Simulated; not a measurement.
**GaS, pressure series**

Consider GaS in the beta-GaS type structure (space group P6_3/mmc, No. 194; a = 3.579 Å, c = 15.565 Å; layered, stacked along the Cartesian z axis).

Cell and atoms are relaxed at each pressure.

Calculations: r2SCAN+rVV10/PAW, no SOC.

```
change             band gap     density  smallest direct gap    gap character  width of the top valence band
-----------------  --------  ----------  -------------------  ---------------  -----------------------------
base                1.86 eV  3.91 g/cm³              2.24 eV  indirect, Γ → M                        2.08 eV
pressure −1 GPa     2.11 eV  3.72 g/cm³              2.33 eV  indirect, Γ → M                        1.91 eV
pressure 0.9 GPa    1.75 eV  4.02 g/cm³              2.24 eV  indirect, Γ → M                        2.16 eV
pressure 2.1 GPa    1.64 eV  4.13 g/cm³              2.28 eV  indirect, Γ → M                        2.24 eV
pressure 4.5 GPa    1.43 eV  4.30 g/cm³              2.39 eV  indirect, Γ → K                        2.37 eV
pressure 9 GPa      1.10 eV  4.55 g/cm³              2.65 eV  indirect, Γ → K                        2.56 eV
pressure 15 GPa           ?           ?              2.99 eV  indirect, Γ → K                              ?
pressure 22.5 GPa   0.40 eV  5.11 g/cm³              2.89 eV  indirect, Γ → K                        2.92 eV
```

**Question.** Fill in the withheld entries from the trend.

**Answer.** 
- pressure 15 GPa, band gap: 0.76 eV
- pressure 15 GPa, density: 4.83 g/cm³
- pressure 15 GPa, width of the top valence band: 2.74 eV

Load acts through the strain it causes; cell and atoms are relaxed under it. Stability against distortions was not tested. Competing high-pressure phases were not computed.
